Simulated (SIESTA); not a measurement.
# Short convergence ladders for a (110) slab of ZrOs (cut from a parent of space group no. 221; 6 atoms in the cell)

```xyz
6
Lattice="3.2863 0.0000 0.0000 0.0000 4.6476 0.0000 0.0000 0.0000 18.6476" Properties=species:S:1:pos:R:3 pbc="T T T"
Zr     1.6432     2.3238     7.0000
Os     0.0000     0.0000     7.0000
Zr     1.6432     0.0000     9.3238
Os     0.0000     2.3238     9.3238
Zr     1.6432     2.3238    11.6476
Os     0.0000     0.0000    11.6476
```

Base method: GGA PBEsol, numerical atomic orbitals DZP, PseudoDojo PBEsol standard norm-conserving potentials (rewritten from UPF to PSML) in SIESTA.

Base settings: XC.functional = GGA; XC.authors = PBEsol; potentials = PseudoDojo PBEsol standard; PAO.BasisSize = DZP; PAO.EnergyShift = 0.01 Ry; MeshCutoff = 300 Ry; kgrid.MonkhorstPack = 5 4 1; OccupationFunction = MP; OccupationMPOrder = 0; ElectronicTemperature = 100 meV.

Core times come from one kind of shared machine, to one figure; runs under 30 s give none.

**The vacuum**

The mesh stays at the base's, so the ladder's end is converged at best in this setting alone.

Only quantities that move along the ladder and can be compared are tabulated; forces are left out, as grid noise moves with the cell.

| vacuum between outermost atoms (Å) | free energy less the last step's (meV/atom) |
|---|---|
| 3.0 | -491.36 |
| 4.0 | -220.38 |
| 5.0 | -62.45 |
| 6.0 | -10.76 |
| 7.0 | -1.27 |
| 8.0 | 0.05 |
| 10.0 | 0.02 |
| 12.0 | -0.01 |
| 14.0 | -0.04 |
| 17.0 | 0.00 |
| 20.0 | 0.00 |
| 25.0 | -0.02 |
| 30.0 | 0.00 |

Smallest vacuum between outermost atoms (Å) that holds the free energy within 2 meV/atom of the last step, with all finer ones: 7.0; the step before is off by 11 meV/atom.

**The k-point mesh**

Only quantities that move along the ladder and can be compared are tabulated.

```csv
kgrid.MonkhorstPack,free energy less the last step's (meV/atom),largest difference of a force vector from the last step's (eV/Å),core time / last (rough)
2 2 1,288.27,1.056,0.4
3 2 1,-47.61,0.184,0.4
4 3 1,-4.13,0.150,0.4
5 3 1,18.27,0.117,0.5
5 4 1,8.56,0.086,0.5
6 5 1,-4.37,0.024,0.5
7 5 1,2.55,0.055,0.4
9 6 1,-1.25,0.041,0.5
10 7 1,1.81,0.009,0.5
12 8 1,-0.22,0.025,0.6
14 10 1,0.43,0.004,0.6
16 11 1,-0.18,0.009,0.6
19 13 1,-0.21,0.018,0.7
22 16 1,-0.26,0.006,0.9
26 18 1,0.00,0.000,1
```

Coarsest kgrid.MonkhorstPack that holds the forces within 0.02 eV/Å of the last step, with all finer ones: 14 10 1; the step before is off by 0.025 eV/Å.

Coarsest kgrid.MonkhorstPack that holds the free energy within 2 meV/atom of the last step, with all finer ones: 9 6 1; the step before is off by 2.5 meV/atom.

**The cutoff of the real-space grid**

The mesh stays at the base's, so the ladder's end is converged at best in this setting alone.

Only quantities that move along the ladder and can be compared are tabulated.

```tsv
MeshCutoff	free energy less the last step's (meV/atom)	core time / last (rough)
150 Ry (165 Ry used)	-1.46	–
180 Ry (203 Ry used)	-0.91	–
210 Ry (230 Ry used)	-0.39	–
255 Ry (258 Ry used)	-0.39	0.3
300 Ry (318 Ry used)	-0.28	0.4
360 Ry (371 Ry used)	-0.18	0.5
450 Ry (458 Ry used)	-0.04	0.7
600 Ry (640 Ry used)	0.00	1
```

Coarsest MeshCutoff that holds the free energy within 0.5 meV/atom of the last step, with all finer ones: 210 Ry (230 Ry used); the step before is off by 0.91 meV/atom.

On the base run: the starting cell comes from a database of computed structures (which also holds hypothetical and non-ambient phases and stackings), without a prior relaxation at this level. The slab is cut from that crystal, and its faces are unrelaxed. Its lattice was rescaled by up to half a per cent. Spin polarisation is off. Values carry the incompleteness of an atom-centred basis. In the base run, forces exceed 1 eV/Å. Without a gap this mesh is coarse (it stands for a supercell whose shortest in-plane vector is 16 Å).
